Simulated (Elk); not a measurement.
## Converging the basis cutoff: Ge (Imma, 2 atoms in the cell)

```xyz
2
Lattice="-2.5084 2.6641 1.4441 2.5084 -2.6641 1.4441 2.5084 2.6641 -1.4441" Properties=species:S:1:pos:R:3 pbc="T T T"
Ge     2.5084    -1.3321     1.3091
Ge     0.0000     3.9962     0.1850
```

Method of the run: PBE, all-electron FP-LAPW, Elk's shipped species files, APW+lo basis with extra local orbitals (Elk).

Base settings: xctype = 20; rgkmax = 7.5; stype = 3; swidth = 0.00367493 Ha; ngridk = 5 5 5; tforce = true; gmaxvr = 18 1/bohr; lmaxapw = 10; lmaxo = 8; nxlo = 2.

The second cell is the first with its lattice scaled by 0.98.

The mesh stays at the base's, so the ladder's end is converged at best in this setting alone.

Only quantities that move along the ladder and can be compared are tabulated.

The starting cell comes from a database of computed structures (which also holds hypothetical and non-ambient phases and stackings), without a prior relaxation at this level. Its lattice was rescaled by up to half a per cent. One atom was moved a little off its site on purpose. Values depend on the basis (sphere radii, cutoffs, local orbitals), which need not be converged. Without a gap this mesh is coarse (it stands for a supercell whose shortest vector is 14 Å).

Steps (rgkmax): 4.44; 4.74; 5.03; 5.3; 5.56; 5.81; 6.27; 6.71; 7.12; 7.5; 7.87; 8.22; 8.71; 9.19; 9.92.

Task: What is the coarsest rgkmax that holds the free energy within 5 meV/atom?

Result: Not settled: the last two steps still differ by 3.7 meV/atom, over half the tolerance, so the ladder does not show it.

Task: What is the state of the energy of the compressed cell less the first at the end of the ladder?

Result: Still drifting one way, by 0.42 meV/atom over the last two steps, so the last step is no safe reference.

| rgkmax | free energy less the last step's (meV/atom) | energy of the compressed cell less the first (meV/atom) |
|---|---|---|
| 4.44 | 2080.24 | -34.42 |
| 4.74 | 1543.37 | -3.57 |
| 5.03 | 1150.84 | 2.24 |
| 5.3 | 865.52 | 9.08 |
| 5.56 | 652.75 | 12.96 |
| 5.81 | 490.57 | 14.34 |
| 6.27 | 292.24 | 20.17 |
| 6.71 | 170.02 | 20.06 |
| 7.12 | 100.32 | 22.64 |
| 7.5 | 59.46 | 23.20 |
| 7.87 | 34.98 | 24.37 |
| 8.22 | 21.24 | 24.49 |
| 8.71 | 9.47 | 24.75 |
| 9.19 | 3.73 | 24.97 |
| 9.92 | 0.00 | 25.18 |

Two neighbours can agree and both be off: 6.27 and 6.71 differ by 0.11 meV/atom in the energy of the compressed cell less the first, yet lie about 5.1 meV/atom from the last step.
